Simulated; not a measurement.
## SiO2: response to strain

Start from SiO₂ (space group P3_221, No. 154).

```cif
data_O6Si3
_chemical_formula_sum 'Si3 O6'
_space_group_name_H-M_alt 'P 1'
_space_group_IT_number 1
_cell_length_a 4.94899
_cell_length_b 4.94899
_cell_length_c 5.44148
_cell_angle_alpha 90.000
_cell_angle_beta 90.000
_cell_angle_gamma 120.000
loop_
_space_group_symop_operation_xyz
  'x, y, z'
loop_
_atom_site_label
_atom_site_type_symbol
_atom_site_fract_x
_atom_site_fract_y
_atom_site_fract_z
_atom_site_occupancy
Si1 Si 0.00000 0.47043 0.33333 1
Si2 Si 0.52957 0.52957 0.00000 1
Si3 Si 0.47043 0.00000 0.66667 1
O1 O 0.26679 0.41257 0.21435 1
O2 O 0.58743 0.85422 0.88102 1
O3 O 0.73321 0.14578 0.45231 1
O4 O 0.85422 0.58743 0.11898 1
O5 O 0.41257 0.26679 0.78565 1
O6 O 0.14578 0.73321 0.54769 1
```

Strains are applied to the cell and any free atomic positions relax.

The values are results of Kohn–Sham DFT with the PBEsol functional, run with PAW and 420 eV plane waves, no spin-orbit coupling, not measurements.

Notes on the quantities. energy relative to the base: free energy F.

```json
[
 {"isotropic strain (%)": "-3", "energy relative to the base (meV/atom)": "12.2"},
 {"isotropic strain (%)": "-2.25", "energy relative to the base (meV/atom)": "6.6"},
 {"isotropic strain (%)": "-1.5", "energy relative to the base (meV/atom)": "2.9"},
 {"isotropic strain (%)": "-0.75", "energy relative to the base (meV/atom)": "?"},
 {"isotropic strain (%)": "0", "energy relative to the base (meV/atom)": "0.0"}
]
```

Problem. Fit ΔE = Aε² + Bε³ (ε in %) to the rows shown and predict the withheld row.

Solution. Least squares on the printed values gives A = 1.18 and B = -0.057 meV/atom (largest residual 0.0 meV/atom); this predicts 0.7 meV/atom, and the run gives 0.7 meV/atom, in agreement.

No phonon test of stability was made.
